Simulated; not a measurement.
**Response to strain in Ta**

The reference is Ta in the bcc (W type) structure (space group Im-3m, No. 229; a = 3.254 Å; relaxed with 0.1 eV smearing).

Strains are applied to the cell and any free atomic positions relax.

Level of theory: LDA, PAW, cutoff 420 eV, without spin-orbit coupling.

Candidates:
(a) isotropic strain −2.50 %
(b) isotropic strain +0.50 %
(c) isotropic strain +2.00 %

Notes on the quantities. energy relative to the base: free energy F.

**Question.** Order them by energy relative to the base, highest first.

**Answer.** (a) isotropic strain −2.50 % (+70 meV/atom), (c) isotropic strain +2.00 % (+40 meV/atom), (b) isotropic strain +0.50 % (+2.6 meV/atom)

No phonon test of stability was made. All final runs are without spin polarisation.
